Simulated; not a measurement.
Band offset of AlP/GaP (11-20) on AlP by the potential line-up, from a (11-20) superlattice of 7 layers of AlP and 7 of GaP (both in the wurtzite type), in-plane lattice that of AlP; the cell holds Al14P28Ga14 (AlP and GaP held in this type, which need not be the stable form). Offsets are the edge of GaP less that of AlP.

Values marked by level come from PBE (plane waves to 420 eV, PAW); HSE06 (plane waves to 420 eV, PAW). Geometries and values that name no level are of the first. Spin–orbit coupling is left out; PBE gaps are too small against experiment. Its k-point mesh 4×4×1, Fermi–Dirac width 0.01 eV. HSE06 ran on meshes of its own (3×3×5); its edges and gaps are taken over the mesh and over extra points off it, mostly where PBE has its edges.

```
quantity (eV)                                          AlP    GaP
---------------------------------------------------  -----  -----
valence edge over the bulk's mean potential (HSE06)  2.303  3.037
conduction edge over the same (HSE06)                4.983  5.087
```

In the superlattice the mean electrostatic potential energy in GaP lies -0.233 eV against that in AlP (PBE).

**Question.** Work out the offsets and the type of alignment.

**Answer.** Valence: 3.037 − (2.303) + (-0.233) = +0.50 eV. Conduction: 5.087 − (4.983) + (-0.233) = -0.13 eV. The junction is type I (straddling).
